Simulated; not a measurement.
We consider PbI₂ (R-3m, No. 166, 6 atoms in the cell; start mp-540789), described by LDA (PAW).

Settings: plane-wave cutoff 520 eV, 8×8×8 k mesh, Fermi–Dirac smearing 0.01 eV, scalar-relativistic PAW data made under PBE.

Cell (relaxed at this level):

```
PbI2
1.0
    2.23208     1.28869    13.64746
   -2.23208     1.28869    13.64746
    0.00000    -2.57738    13.64746
Pb I
2 4
Cartesian
  0.00000   0.00000   0.00000
  0.00000   0.00000  20.47119
  0.00000   0.00000  35.98478
  0.00000   0.00000   4.95761
  0.00000   0.00000  29.16029
  0.00000   0.00000  11.78210
```

Predict the band gap.


band gap: 1.93 eV

Spin–orbit coupling is not included; with these elements it can move the gap by several tenths of an eV or more.

The result took very roughly 50 core-seconds.

A start named mp-… is a Materials Project structure, which need not be a measured phase.
